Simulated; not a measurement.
Short convergence ladders for Ni3Fe (P4mm, 4 atoms in the cell)

```yaml
crystal:
  lattice:
    - [3.53935, 0.00000, 0.00000]
    - [0.00000, 3.53935, 0.00000]
    - [0.00000, 0.00000, 3.53935]
  atoms:
    - { symbol: Fe, position: [0.00000, 0.00000, 0.01413], spin: 3.0 }
    - { symbol: Ni, position: [0.00000, 0.50000, 0.50000], spin: 0.5 }
    - { symbol: Ni, position: [0.50000, 0.00000, 0.50000], spin: 0.5 }
    - { symbol: Ni, position: [0.50000, 0.50000, 0.00000], spin: 0.5 }
```
(The spins are starting values, not results.)

Base method: PBE (plane waves, PAW).

Base settings: basis.ecutwfc = 420 eV; kpoints.mp_grid.grid = 5 5 5; hamiltonian.xc = pbe; hamiltonian.pseudopotentials = {kind: paw} (the program's default PAW files); magnetization.spin_polarized = true; scf.occupations.method = gaussian; scf.occupations.width = 0.1 eV.

The count of work is k-points × plane waves × bands × iterations; it is no time. Core times come from one kind of shared machine, to one figure; runs under 30 s give none.

**The cutoff for other potential files**

Level: DFT, PBE, plane waves, harder PAW files (source: dft).

In this ladder: hamiltonian.pseudopotentials = {kind: paw, source: dft}.

The second cell is the first with its lattice scaled by 0.98.

The mesh stays at the base's, so the ladder's end is converged at best in this setting alone.

The first pressure column holds the program's estimate of the finite-basis (Pulay) stress, which hides part of the cutoff error; the other is without it.

Only quantities that move along the ladder and can be compared are tabulated.

```tsv
basis.ecutwfc	free energy less the last step's (meV/atom)	energy of the compressed cell less the first (meV/atom)	pressure (GPa)	pressure without the Pulay estimate (GPa)	largest difference of a force vector from the last step's (eV/Å)	count of work / last	core time / last (rough)
415 eV	8082.38	-60.32	-4.82	-587.38	0.461	0.097	–
505 eV	1450.99	78.83	1.09	-133.54	0.122	0.14	–
645 eV	86.79	31.34	1.05	-11.16	0.006	0.21	–
780 eV	2.55	31.53	1.03	0.50	0.000	0.26	0.4
920 eV	0.33	31.53	1.04	1.03	0.000	0.35	0.4
1105 eV	0.20	31.53	1.04	1.03	0.000	0.47	0.5
1380 eV	0.10	31.53	1.04	1.03	0.000	0.64	0.7
1840 eV	0.00	31.53	1.04	1.03	0.000	1.0	1
```

Coarsest basis.ecutwfc that holds the pressure without the Pulay estimate within 0.5 GPa of the last step, with all finer ones: 920 eV, at 0.35 of the last step's count of work and about 0.4 of the last step's time; the step before is off by 0.54 GPa.

Coarsest basis.ecutwfc that holds the energy of the compressed cell less the first within 2 meV/atom of the last step, with all finer ones: 645 eV, at 0.21 of the last step's count of work; the step before is off by 47 meV/atom.

Coarsest basis.ecutwfc that holds the free energy within 1 meV/atom of the last step, with all finer ones: 920 eV, at 0.35 of the last step's count of work and about 0.4 of the last step's time; the step before is off by 2.5 meV/atom.

The energy difference between the two cells stays within 1 meV/atom of the last step's from 645 eV on, the total only from 920 eV on: much of the error is common to both cells and cancels.

At the lowest cutoff the pressure without the Pulay estimate lies 588 GPa under the last step's, the usual sign of Pulay stress in an incomplete plane-wave basis.

**The cutoff for other potential files**

Level: DFT, PBE, plane waves, norm-conserving files (source: dft).

In this ladder: hamiltonian.pseudopotentials = {kind: nc, source: dft}.

The second cell is the first with its lattice scaled by 0.98.

The mesh stays at the base's, so the ladder's end is converged at best in this setting alone.

The first pressure column holds the program's estimate of the finite-basis (Pulay) stress, which hides part of the cutoff error; the other is without it.

Only quantities that move along the ladder and can be compared are tabulated.

```tsv
basis.ecutwfc	free energy less the last step's (meV/atom)	energy of the compressed cell less the first (meV/atom)	pressure (GPa)	pressure without the Pulay estimate (GPa)	largest difference of a force vector from the last step's (eV/Å)	count of work / last	core time / last (rough)
630 eV	54593.38	-388.12	-48.93	-2508.77	1.071	0.14	–
770 eV	15925.86	19.03	-11.51	-1173.73	0.445	0.11	–
980 eV	1389.39	26.96	2.44	-179.86	0.008	0.22	0.2
1190 eV	41.46	30.40	0.70	-8.79	0.000	0.26	0.3
1400 eV	1.00	30.78	0.86	0.80	0.000	0.35	0.4
1680 eV	0.55	30.77	0.85	0.84	0.000	0.46	0.4
2100 eV	0.32	30.77	0.85	0.84	0.000	0.65	0.7
2800 eV	0.00	30.77	0.85	0.84	0.000	1.0	1
```

Coarsest basis.ecutwfc that holds the forces within 0.01 eV/Å of the last step, with all finer ones: 980 eV, at 0.22 of the last step's count of work and about 0.2 of the last step's time; the step before is off by 0.44 eV/Å.

Coarsest basis.ecutwfc that holds the pressure without the Pulay estimate within 0.2 GPa of the last step, with all finer ones: 1400 eV, at 0.35 of the last step's count of work and about 0.4 of the last step's time; the step before is off by 9.6 GPa.

Coarsest basis.ecutwfc that holds the energy of the compressed cell less the first within 1 meV/atom of the last step, with all finer ones: 1190 eV, at 0.26 of the last step's count of work and about 0.3 of the last step's time; the step before is off by 3.8 meV/atom.

The energy difference between the two cells stays within 1 meV/atom of the last step's from 1190 eV on, the total only from 1400 eV on: much of the error is common to both cells and cancels.

At the lowest cutoff the pressure without the Pulay estimate lies 2510 GPa under the last step's, the usual sign of Pulay stress in an incomplete plane-wave basis.

**The density cutoff**

The second cell is the first with its lattice scaled by 0.98.

The mesh stays at the base's, so the ladder's end is converged at best in this setting alone.

Only quantities that move along the ladder and can be compared are tabulated.

| basis.ecutrho_ratio | free energy less the last step's (meV/atom) | energy of the compressed cell less the first (meV/atom) | pressure (GPa) |
|---|---|---|---|
| 2 | -6.19 | 30.66 | 1.73 |
| 3 | -0.11 | 31.73 | 1.08 |
| 4 | -0.01 | 31.73 | 1.07 |
| 5 | 0.00 | 31.73 | 1.07 |
| 6 | 0.00 | 31.73 | 1.07 |
| 8 | 0.00 | 31.73 | 1.07 |
| 10 | 0.00 | 31.73 | 1.07 |
| 12 | 0.00 | 31.73 | 1.07 |
| 16 | 0.00 | 31.73 | 1.07 |

Coarsest basis.ecutrho_ratio that holds the pressure within 0.1 GPa of the last step, with all finer ones: 3; the step before is off by 0.66 GPa.

Coarsest basis.ecutrho_ratio that holds the free energy within 2 meV/atom of the last step, with all finer ones: 3; the step before is off by 6.2 meV/atom.

Coarsest basis.ecutrho_ratio that holds the energy of the compressed cell less the first within 0.5 meV/atom of the last step, with all finer ones: 3; the step before is off by 1.1 meV/atom.

On the base run: the starting cell has typed, rounded lattice constants, without a prior relaxation at this level. Its lattice was rescaled by up to half a per cent. One atom was moved a little off its site on purpose. The magnetic order is the one reached from the typed start; others were not searched systematically. Without a gap this mesh is coarse (it stands for a supercell whose shortest vector is 18 Å).

Keys are those of the program.
